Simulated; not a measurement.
Given:

```
CELL_PARAMETERS angstrom
      0.00000     3.20681     3.31706
      3.20681     0.00000     3.31706
      3.20681     3.20681     0.00000
ATOMIC_POSITIONS crystal
  In 0.00000 0.00000 0.00000
  Sb 0.25000 0.25000 0.25000
```

Level of theory: PBEsol, rigid bands (plane waves, PAW, scalar-relativistic). Condition of this run: biaxial stress xx = yy = 1 GPa (compression positive) (the target of the relaxation). Cell: cell and atoms relaxed with PBEsol, then loaded as said.

Q: Is this a good metal at this level?

A: No, it is a poor one. No gap shows at this level, but r2SCAN opens one on the same cell, so the missing gap may be the functional's error (that test had no spin-orbit coupling). N(E_F) = 0.0037 states/eV a cell at 300 K and the Drude plasma energy along the best axis is 0.20 eV, against 9 to 13 eV for Cu, Ag and Al at such levels. Both small values come from a 12 × 12 × 12 k-mesh, which is coarse for bands that barely touch, so take them as rough.

Spin-orbit coupling is left out; it can open or close a small gap.
